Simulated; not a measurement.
**Response to strain in Cs2AgBiBr6**

Consider Cs$_{2}$AgBiBr$_{6}$ (space group Fm-3m, No. 225).

```
CELL_PARAMETERS angstrom
      0.00000     5.59369     5.59369
      5.59369     0.00000     5.59369
      5.59369     5.59369     0.00000
ATOMIC_POSITIONS crystal
  Bi 0.00000 0.00000 0.00000
  Ag 0.50000 0.50000 0.50000
  Cs 0.25000 0.25000 0.25000
  Cs 0.75000 0.75000 0.75000
  Br 0.25391 0.74609 0.25391
  Br 0.25391 0.74609 0.74609
  Br 0.74609 0.25391 0.74609
  Br 0.74609 0.25391 0.25391
  Br 0.25391 0.25391 0.74609
  Br 0.74609 0.74609 0.25391
```

Cartesian axes are those of the cell as printed.

Strains are applied to the cell and any free atomic positions relax.

Method: plane-wave PAW DFT at the PBEsol level (unnamed code 420 eV), no spin-orbit coupling.

Notes on the quantities. energy relative to the base: free energy F.

| change | band gap | volume per atom | energy relative to the base | smallest direct gap | hole mass |
|---|---|---|---|---|---|
| base | 1.10 eV | 35.00 Å³ | 0 meV/atom | 2.23 eV | 0.17 mₑ along k, 0.69 mₑ across (at X) |
| uniaxial strain ε_zz = −3.00 % | 0.91 eV | 33.95 Å³ | +5.2 meV/atom | 2.30 eV | 0.16 mₑ along k, 0.51 mₑ across (at X) |
| uniaxial strain ε_zz = −2.25 % | 0.95 eV | 34.22 Å³ | +2.8 meV/atom | 2.28 eV | 0.16 mₑ along k, 0.55 mₑ across (at X) |
| uniaxial strain ε_zz = −1.50 % | 1.00 eV | 34.48 Å³ | +1.2 meV/atom | 2.26 eV | 0.16 mₑ along k, 0.59 mₑ across (at X) |
| uniaxial strain ε_zz = −0.75 % | … | 34.74 Å³ | +0.3 meV/atom | … | … |

Problem. What belongs in the blanks?

Solution. 
- uniaxial strain ε_zz = −0.75 %, band gap: 1.05 eV
- uniaxial strain ε_zz = −0.75 %, smallest direct gap: 2.24 eV
- uniaxial strain ε_zz = −0.75 %, hole mass: 0.17 mₑ along k, 0.64 mₑ across (at X)

Spin-orbit coupling, missing from the scalar runs, can matter with Bi. Masses are band curvatures over ±0.01 Å⁻¹ around the edge. Along k means along the line from Γ to the band edge. Whether these cells are dynamically stable was not tested.
